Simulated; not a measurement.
For PbF₄ (I4/mmm, No. 139), PBE-D3(BJ) (plane waves, PAW) gives:

- lattice parameter a: 4.355 Å
- lattice parameter c: 8.227 Å

Task: What does r²SCAN+rVV10 (PAW) give for the same quantities?

Result: 
- lattice constant a: 4.276 Å (falls by 1.8 %)
- lattice parameter c: 7.719 Å (falls by 6.2 %)

Changes are worked out from the printed values.

Unless a cell is named, each level is at its own relaxed cell (PBE-D3(BJ) 15.60, r²SCAN+rVV10 14.11 Å³/atom).

Levels without +SOC leave out spin–orbit coupling, which shifts energies and cells of such heavy elements.

The program's density-functional and Hartree–Fock values are scalar-relativistic unless marked +SOC, with PAW data made under PBE.
